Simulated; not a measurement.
Cost and accuracy: interaction energy of the frozen layers of GaS on GaS (facing atoms over hollows or bridges), by k-point mesh

Single points on one relaxed geometry. Cost is the processor time of all runs that the value needs, as a ratio to the cheapest row; the runs were made on one class of machine, shared with other work, so the ratios are rough and given to one figure. Meshes are listed for each cell used.

The numbers are results of PBE+D3(BJ) (plane waves to 420 eV, PAW), not measurements. Spin–orbit coupling is left out. A dipole correction is on.

Settings tried: 3×3×1; 4×4×1; 6×6×1; 9×9×1; 12×12×1; 18×18×1; 24×24×1. The reference row is 24×24×1, with -17.91 meV/Å².

Estimate the value and relative cost of each setting, and say which suffices for 0.50 meV/Å².


| setting | relative cost | interaction energy of the frozen layers (meV/Å²) |
|---|---|---|
| 3×3×1 | 1 | -19.37 |
| 4×4×1 | 1 | -18.24 |
| 6×6×1 | 2 | -17.95 |
| 9×9×1 | 3 | -17.92 |
| 12×12×1 | 4 | -17.91 |
| 18×18×1 | 9 | -17.91 |
| 24×24×1 | 10 | -17.91 |

Every row stays within 0.50 meV/Å² of the reference from 4×4×1 on (miss -0.33 meV/Å²), at a relative cost of 1 against 10. With nothing dearer than 12×12×1 allowed, 12×12×1 comes closest, missing by 0.00 meV/Å².
